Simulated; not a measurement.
A structure of (GaN)7/(InN)7 zinc blende (001) superlattice on GaN (GaN and InN held in this type, which need not be the stable form) off equilibrium:

```yaml
crystal:
  lattice:
    - [3.21633, 0.00000, 0.00000]
    - [0.00000, 3.21633, 0.00000]
    - [0.00000, 0.00000, 34.81374]
  atoms:
    - { symbol: Ga, position: [0.00000, 0.00000, 0.00000] }
    - { symbol: N, position: [0.50000, 0.00000, 0.03266] }
    - { symbol: Ga, position: [0.50000, 0.50000, 0.06533] }
    - { symbol: N, position: [0.00000, 0.50000, 0.09799] }
    - { symbol: Ga, position: [0.00000, 0.00000, 0.13065] }
    - { symbol: N, position: [0.50000, 0.00000, 0.16332] }
    - { symbol: Ga, position: [0.50000, 0.50000, 0.19598] }
    - { symbol: N, position: [0.00000, 0.50000, 0.22864] }
    - { symbol: Ga, position: [0.00000, 0.00000, 0.26131] }
    - { symbol: N, position: [0.50000, 0.00000, 0.29397] }
    - { symbol: Ga, position: [0.50000, 0.50000, 0.32663] }
    - { symbol: N, position: [0.00000, 0.50000, 0.35930] }
    - { symbol: Ga, position: [0.00000, 0.00000, 0.39196] }
    - { symbol: N, position: [0.50000, 0.00000, 0.42462] }
    - { symbol: In, position: [0.50000, 0.50000, 0.46339] }
    - { symbol: N, position: [0.00000, 0.50000, 0.50215] }
    - { symbol: In, position: [0.00000, 0.00000, 0.54092] }
    - { symbol: N, position: [0.50000, 0.00000, 0.57968] }
    - { symbol: In, position: [0.50000, 0.50000, 0.61845] }
    - { symbol: N, position: [0.00000, 0.50000, 0.65721] }
    - { symbol: In, position: [0.00000, 0.00000, 0.69598] }
    - { symbol: N, position: [0.50000, 0.00000, 0.73475] }
    - { symbol: In, position: [0.50000, 0.50000, 0.77351] }
    - { symbol: N, position: [0.00000, 0.50000, 0.81228] }
    - { symbol: In, position: [0.00000, 0.00000, 0.85104] }
    - { symbol: N, position: [0.50000, 0.00000, 0.88981] }
    - { symbol: In, position: [0.50000, 0.50000, 0.92857] }
    - { symbol: N, position: [0.00000, 0.50000, 0.96734] }
```

Calculation: PBE (plane waves to 420 eV, PAW). Scalar-relativistic, without spin–orbit coupling. Its k-point mesh 10×10×1, Fermi–Dirac width 0.01 eV.

### Question
What forces act on the atoms (eV/Å, in the order given), and what is the pressure?

### Answer
```json
[
 {"atom": "Ga1", "Fx": "0.000", "Fy": "0.000", "Fz": "-0.053"},
 {"atom": "N2", "Fx": "0.000", "Fy": "0.000", "Fz": "0.022"},
 {"atom": "Ga3", "Fx": "0.000", "Fy": "0.000", "Fz": "-0.001"},
 {"atom": "N4", "Fx": "0.000", "Fy": "0.000", "Fz": "0.004"},
 {"atom": "Ga5", "Fx": "0.000", "Fy": "0.000", "Fz": "-0.002"},
 {"atom": "N6", "Fx": "0.000", "Fy": "0.000", "Fz": "0.001"},
 {"atom": "Ga7", "Fx": "0.000", "Fy": "0.000", "Fz": "0.000"},
 {"atom": "N8", "Fx": "0.000", "Fy": "0.000", "Fz": "-0.001"},
 {"atom": "Ga9", "Fx": "0.000", "Fy": "0.000", "Fz": "0.002"},
 {"atom": "N10", "Fx": "0.000", "Fy": "0.000", "Fz": "-0.004"},
 {"atom": "Ga11", "Fx": "0.000", "Fy": "0.000", "Fz": "0.001"},
 {"atom": "N12", "Fx": "0.000", "Fy": "0.000", "Fz": "-0.022"},
 {"atom": "Ga13", "Fx": "0.000", "Fy": "0.000", "Fz": "0.053"},
 {"atom": "N14", "Fx": "0.000", "Fy": "0.000", "Fz": "-0.893"},
 {"atom": "In15", "Fx": "0.000", "Fy": "0.000", "Fz": "0.050"},
 {"atom": "N16", "Fx": "0.000", "Fy": "0.000", "Fz": "-0.004"},
 {"atom": "In17", "Fx": "0.000", "Fy": "0.000", "Fz": "-0.009"},
 {"atom": "N18", "Fx": "0.000", "Fy": "0.000", "Fz": "0.001"},
 {"atom": "In19", "Fx": "0.000", "Fy": "0.000", "Fz": "0.000"},
 {"atom": "N20", "Fx": "0.000", "Fy": "0.000", "Fz": "0.000"},
 {"atom": "In21", "Fx": "0.000", "Fy": "0.000", "Fz": "0.000"},
 {"atom": "N22", "Fx": "0.000", "Fy": "0.000", "Fz": "0.000"},
 {"atom": "In23", "Fx": "0.000", "Fy": "0.000", "Fz": "0.000"},
 {"atom": "N24", "Fx": "0.000", "Fy": "0.000", "Fz": "-0.001"},
 {"atom": "In25", "Fx": "0.000", "Fy": "0.000", "Fz": "0.009"},
 {"atom": "N26", "Fx": "0.000", "Fy": "0.000", "Fz": "0.004"},
 {"atom": "In27", "Fx": "0.000", "Fy": "0.000", "Fz": "-0.050"},
 {"atom": "N28", "Fx": "0.000", "Fy": "0.000", "Fz": "0.893"}
]
```

Pressure: 11.58 GPa.
